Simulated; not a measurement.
Starting structure for the (110) surface of silicon, CH3 on every dangling bond (bottom of the slab: built like the top, H on every dangling bond, free).

```xyz
26
Lattice="3.8679 0.0000 0.0000 0.0000 5.4700 0.0000 0.0000 0.0000 33.5000" Properties=species:S:1:pos:R:3 pbc="T T T"
Si     0.0000     0.0000     9.3529
Si     1.9339     4.1025     9.3529
Si     1.9339     2.7350    11.2868
Si     0.0000     1.3675    11.2868
Si     0.0000     0.0000    13.2208
Si     1.9339     4.1025    13.2208
Si     1.9339     2.7350    15.1547
Si     0.0000     1.3675    15.1547
Si     0.0000     0.0000    17.0886
Si     1.9339     4.1025    17.0886
Si     1.9339     2.7350    19.0226
Si     0.0000     1.3675    19.0226
Si     0.0000     0.0000    20.9565
Si     1.9339     4.1025    20.9565
Si     1.9339     2.7350    22.8905
Si     0.0000     1.3675    22.8905
H      0.0000     0.8545     8.1445
H      1.9339     3.2480     8.1445
C      1.9339     3.4860    24.6031
H      2.0389     2.6963    25.3534
H      2.7688     4.1871    24.6996
H      0.9941     4.0206    24.7727
C      0.0000     0.6165    24.6031
H      0.0198     1.4110    25.3555
H      2.9661     0.0120    24.7420
H      0.8820     5.4506    24.7282
```

Level of theory: PBE (plane waves to 420 eV, PAW).

Set-up: 26 atoms, 17.2 Å thick at the start with caps and adatoms; mesh 7x5x1; 0.025 eV smearing; dipole correction on; 4 atoms held, the rest relaxed; no symmetry held; no spin, no spin-orbit, no U. Held atoms (counted from 1): 7, 8, 9, 10.

Task: Which atoms move most when this structure relaxes, how far, and what energy is gained?

Result: the energy falls by 0.43 eV. It is one candidate, not shown to be the stable structure of the face. Moves over a fifth of the largest (Å, atoms counted from 1):

```tsv
atom	Δx	Δy	Δz
H25	-0.12	0.51	0.19
H22	-0.08	-0.44	0.16
H24	0.37	0.11	-0.11
H20	0.29	-0.11	-0.10
H26	-0.27	-0.13	0.01
H21	-0.22	0.07	0.03
C19	0.00	-0.12	-0.01
C23	0.00	0.12	-0.01
```

Path of the relaxation:

| step | E − E_final (eV) | largest force component (eV/Å) |
|---|---|---|
| 1 | 0.427 | 0.813 |
| 3 | 0.021 | 0.521 |
| 4 | 0.011 | 0.296 |
| 6 | 0.003 | 0.051 |
| 8 | 0.001 | 0.046 |
| 10 | 0.000 | 0.040 |
| 11 | 0.000 | 0.035 |
| 13 | 0.000 | 0.021 |
